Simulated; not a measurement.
Spinel CdAl₂O₄, treated with PBEsol (plane waves, PAW).

Numerical settings: plane-wave cutoff 520 eV, 8×8×8 k mesh, Fermi–Dirac smearing 0.01 eV, scalar-relativistic PAW data made under PBE.

Pressure at four volumes; x = ln(V/10.510 Å³). One pressure is withheld.

```tsv
V (Å³/atom)	x	P (GPa)
10.090	-0.0408	8.29
10.510	0.0000	-0.01
10.720	0.0198	-3.55
10.931	0.0393	?
```

### Question
Pass a parabola P(x) through the three rows shown, estimate the bulk modulus and its pressure derivative near zero pressure, and predict the withheld pressure.

### Answer
Slopes between the rows: (-0.01 − (8.29))/(0.0000 − (-0.0408)) = -203.43 and (-3.55 − (-0.01))/(0.0198 − (0.0000)) = -178.79 GPa. Their difference over the span 0.0606 is c = 24.64/0.0606 = 406.6 GPa, so P(x) = 8.29 + (-203.43)(x − (-0.0408)) + 406.6 (x − (-0.0408))(x − (0.0000)). At the middle row B = −dP/dx = −[-203.43 + 406.6 × 0.0408] = 186.8 GPa, and B′ = dB/dP = 2c/B = 4.4. At x = 0.0393 the parabola gives -6.72 GPa; the run gives -6.74 GPa. The Birch–Murnaghan fit to the energies at all volumes has B0 = 186 GPa and B′ = 4.3.
